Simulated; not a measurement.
Cost and result by functional for the surface energy of the (11-21) surface of hexagonal (lonsdaleite) Si in its 1x1 cell, outermost plane spacing 0.23 Å in the ideal cut, in the program (plane waves, PAW). Single points on the PBE structure, on one kind of machine; costs are rough ratios of the slab run's core time (references not counted) to the cheapest single point. r2SCAN's cost holds its higher cutoff (500 against 420 eV). Differences are taken against r2SCAN for comparison alone: no measured value is at hand, so the table doesn't rank accuracy.

Model: 26-atom slab, 11.3 Å thick at the start, 5x4x1 mesh, Fermi-Dirac 0.025 eV, dipole correction, all atoms relaxed; held to the start's symmetry, so lower structures may exist; no spin (no spin-polarised run to compare, though such a face may carry moments), no spin-orbit, no U. The slab shows no gap on its mesh. These notes are the PBE run's.

```
functional                     relative cost  surface energy (J/m²)  less r2SCAN (J/m²)
-----------------------------  -------------  ---------------------  ------------------
PBEsol                                     1                   1.71               -0.15
LDA                                        1                   1.78               -0.08
RPBE                                       1                   1.54               -0.32
r2SCAN                                     2                   1.86                0.00
PBE (the relaxed run's value)              –                   1.63               -0.24
```

The values span 0.32 J/m², while the single points' costs differ by a factor of roughly 2. Differences are of unrounded values.

The program is a code for electronic structure.
